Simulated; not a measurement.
An input for (LaScO3)3/(NaTaO3)2 cubic perovskite (001) superlattice on NaTaO3 (LaScO3 and NaTaO3 held in this type, which need not be the stable form; untilted, as the cell's symmetry holds it, where a distortion can lie lower; ending in P4mm with a mean c/a of 1.09, so no longer cubic):

Input:
```yaml
crystal:
  lattice:
    - [3.977044396, 0.0, 0.0]
    - [0.0, 3.977044396, 0.0]
    - [0.0, 0.0, 20.394843248]
  atoms:
    - { symbol: La, position: [0.0, 0.0, 0.0] }
    - { symbol: O, position: [0.5, 0.5, 0.0] }
    - { symbol: Sc, position: [0.5, 0.5, 0.1016659] }
    - { symbol: O, position: [0.5, 0.0, 0.1016659] }
    - { symbol: O, position: [0.0, 0.5, 0.1016659] }
    - { symbol: La, position: [0.0, 0.0, 0.2033317] }
    - { symbol: O, position: [0.5, 0.5, 0.2033317] }
    - { symbol: Sc, position: [0.5, 0.5, 0.3049976] }
    - { symbol: O, position: [0.5, 0.0, 0.3049976] }
    - { symbol: O, position: [0.0, 0.5, 0.3049976] }
    - { symbol: La, position: [0.0, 0.0, 0.4066634] }
    - { symbol: O, position: [0.5, 0.5, 0.4066634] }
    - { symbol: Sc, position: [0.5, 0.5, 0.5083293] }
    - { symbol: O, position: [0.5, 0.0, 0.5083293] }
    - { symbol: O, position: [0.0, 0.5, 0.5083293] }
    - { symbol: Na, position: [0.0, 0.0, 0.6079128] }
    - { symbol: O, position: [0.5, 0.5, 0.6079128] }
    - { symbol: Ta, position: [0.5, 0.5, 0.705414] }
    - { symbol: O, position: [0.5, 0.0, 0.705414] }
    - { symbol: O, position: [0.0, 0.5, 0.705414] }
    - { symbol: Na, position: [0.0, 0.0, 0.8029152] }
    - { symbol: O, position: [0.5, 0.5, 0.8029152] }
    - { symbol: Ta, position: [0.5, 0.5, 0.9004165] }
    - { symbol: O, position: [0.5, 0.0, 0.9004165] }
    - { symbol: O, position: [0.0, 0.5, 0.9004165] }
basis:
  ecutwfc: 420
  ecutrho_ratio: 4
  xc_grid: 2
kpoints:
  mp_grid: { grid: [9, 9, 2] }
hamiltonian:
  xc: pbe
  dispersion: none
  pseudopotentials: { kind: paw }
scf:
  n_extra_bands: 30
  occupations: { method: fermi_dirac, width: 0.05 }
output:
  forces: true
  stress: true
  eigenstates:
    kpoints:
      - [0, 0, 0]
      - [0, 0, 0.5]
      - [0.5, 0.5, 0]
      - [0.5, 0, 0]
      - [0, 0.5, 0]
    e_range: [-4.0, 6.0]
    localisation: true
relax:
  f_tol: 0.02
  max_steps: 60
  cell: { fix: [a, b, angles], stress_tol: 0.08 }
```

Level of theory: PBE (plane waves to 420 eV, PAW). No spin–orbit coupling; the runs are not spin-polarised. Its k-point mesh 9×9×2, Fermi–Dirac width 0.05 eV.

Write the closing report of this run, without the band table and long remarks, to eight decimals at most.


```
SCF converged after 7 iterations
Free energy (F): -56547.107153 eV
Harris-Foulkes:  -56547.107153 eV  (|F-HF|=4.37e-11)
Internal energy: -56547.107153 eV  (E = F + TS)
E sigma→0 (E₀):  -56547.107153 eV
Fermi energy:    9.587014 eV
--- Per-component energies (eV) ---
  E_band       = -1301.360547
  E_kinetic    = 4968.190160
  E_local      = -13875.835618  (includes V_loc(G=0)·N_el)
  E_nonlocal   = 1502.752614
  E_hartree    = 5122.993440
  E_xc         = -2364.232640
  E_vxc        = -2765.601351  (∫ρ·V_xc dr)
  E_paw        = -38804.722001  (= ΣΔE_a)
  E_vpaw       = -1376.889963  (= ΣTr[D̂ρ^β])
  E_aug_tail   = 0.036666  (compensation charges beyond the density's cutoff)
  E_ewald      = -13096.289774
  E_smearing   = 0.000000  (= −TS)
  E_closure    = 0.000000  (closes the sum)
  Σ components = -56547.107153   (vs F -56547.107153, Δ=0.00e0)
--- Forces (eV/Å), atoms counted from 1 ---
  atom   1  La     0.00000000    0.00000000     0.00848224
  atom   2  O     0.00000000     0.00000000    -0.00469386
  atom   3  Sc     0.00000000    0.00000000     0.00019343
  atom   4  O      0.00000000     0.00000000    -0.00452547
  atom   5  O     0.00000000    0.00000000    -0.00452547
  atom   6  La     0.00000000    0.00000000     0.00746573
  atom   7  O      0.00000000    0.00000000     0.00134224
  atom   8  Sc     0.00000000    0.00000000     0.00190345
  atom   9  O      0.00000000     0.00000000    -0.00566474
  atom  10  O     0.00000000    0.00000000    -0.00566474
  atom  11  La    0.00000000     0.00000000    -0.00015040
  atom  12  O     0.00000000     0.00000000    -0.00023442
  atom  13  Sc     0.00000000    0.00000000     0.01425256
  atom  14  O      0.00000000     0.00000000    -0.00117598
  atom  15  O     0.00000000    0.00000000    -0.00117598
  atom  16  Na    0.00000000     0.00000000    -0.00278822
  atom  17  O     0.00000000     0.00000000    -0.01306177
  atom  18  Ta     0.00000000    0.00000000     0.00469320
  atom  19  O     0.00000000    0.00000000    -0.00010529
  atom  20  O      0.00000000     0.00000000    -0.00010529
  atom  21  Na    0.00000000     0.00000000    -0.00044794
  atom  22  O     0.00000000     0.00000000    -0.00040569
  atom  23  Ta     0.00000000    0.00000000     0.00825955
  atom  24  O      0.00000000     0.00000000    -0.00092698
  atom  25  O     0.00000000    0.00000000    -0.00092698
  max |Σ_I F_I| component: 1.32e-5 eV/Å
--- Stress (GPa, compression-positive) ---
        0.412327       0.000000       0.000000
        0.000000       0.412327       0.000000
        0.000000       0.000000       0.040075
  P = ⅓ Tr σ = 0.2882 GPa (2.882 kbar)
--- Relaxed structure (17 steps of the walk, 17 accepted, 2 SCFs on fresh bases) ---
  F+E_penalty+E_count = -56547.10715299 eV   max|allowed force component| = 1.425e-2 eV/Å   (the final SCF, on the basis selected at the relaxed cell)
  cell:  # Å, volume = 343.5481 Å³
    - [3.97704440, 0.0, 0.0]
    - [0.0, 3.97704440, 0.0]
    - [0.0, 0.0, 21.72034038]
  atoms:
    - { symbol: La, position: [0.0, 0.0, 0.01017720] }
    - { symbol: O, position: [0.5, 0.5, -0.01573651] }
    - { symbol: Sc, position: [0.5, 0.5, 0.10090445] }
    - { symbol: O, position: [0.5, 0.0, 0.07577079] }
    - { symbol: O, position: [0.0, 0.5, 0.07577079] }
    - { symbol: La, position: [0.0, 0.0, 0.22461269] }
    - { symbol: O, position: [0.5, 0.5, 0.19204965] }
    - { symbol: Sc, position: [0.5, 0.5, 0.31428010] }
    - { symbol: O, position: [0.5, 0.0, 0.28962987] }
    - { symbol: O, position: [0.0, 0.5, 0.28962987] }
    - { symbol: La, position: [0.0, 0.0, 0.43737917] }
    - { symbol: O, position: [0.5, 0.5, 0.40533334] }
    - { symbol: Sc, position: [0.5, 0.5, 0.52678120] }
    - { symbol: O, position: [0.5, 0.0, 0.50198437] }
    - { symbol: O, position: [0.0, 0.5, 0.50198437] }
    - { symbol: Na, position: [0.0, 0.0, 0.63228368] }
    - { symbol: O, position: [0.5, 0.5, 0.61916424] }
    - { symbol: Ta, position: [0.5, 0.5, 0.71033133] }
    - { symbol: O, position: [0.5, 0.0, 0.71060244] }
    - { symbol: O, position: [0.0, 0.5, 0.71060244] }
    - { symbol: Na, position: [0.0, 0.0, 0.80305429] }
    - { symbol: O, position: [0.5, 0.5, 0.80215766] }
    - { symbol: Ta, position: [0.5, 0.5, 0.89506768] }
    - { symbol: O, position: [0.5, 0.0, 0.89515049] }
    - { symbol: O, position: [0.0, 0.5, 0.89515049] }
```

Cost: about 40 core-minutes (a rough figure).
